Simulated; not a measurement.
The reference is PtSe$_{2}$ in the CdI2 type structure (space group P-3m1, No. 164; a = 3.7724 Å, c = 4.8183 Å; layered).

Calculations: plane-wave PAW DFT at the PBE-D3(BJ) level (unnamed code 420 eV), no spin-orbit coupling.

Before the change:

The volume per atom is 19.79 Å³.

The change: the layers are restacked (two layers a cell, second turned by 180° and shifted by a/√3 one way, start P6_3mc; a/√3 is a third of the long diagonal of a hexagonal layer's cell, and shifts in brackets are in units of the in-plane vectors) and relaxed.

Starting cell:

```yaml
crystal:
  lattice:
    - [-1.88619, -3.26698, 0.00000]
    - [-1.88619, 3.26698, 0.00000]
    - [0.00000, 0.00000, -9.63668]
  atoms:
    - { symbol: Se, position: [0.33333, 0.66667, 0.00000] }
    - { symbol: Pt, position: [0.00000, 0.00000, 0.86722] }
    - { symbol: Se, position: [0.66667, 0.33333, 0.73444] }
    - { symbol: Se, position: [0.00000, 0.00000, 0.50000] }
    - { symbol: Pt, position: [0.33333, 0.66667, 0.36722] }
    - { symbol: Se, position: [0.66667, 0.33333, 0.23444] }
```

Estimate the effect on the energy relative to the base and volume per atom.

The energy increases by 0.02 eV/atom (to 0.01 eV only: unlike meshes or grids); the volume per atom goes up by 1.20 Å³ (19.79 Å³ → 20.99 Å³).

No phonon test of stability was made. All final runs are without spin polarisation.
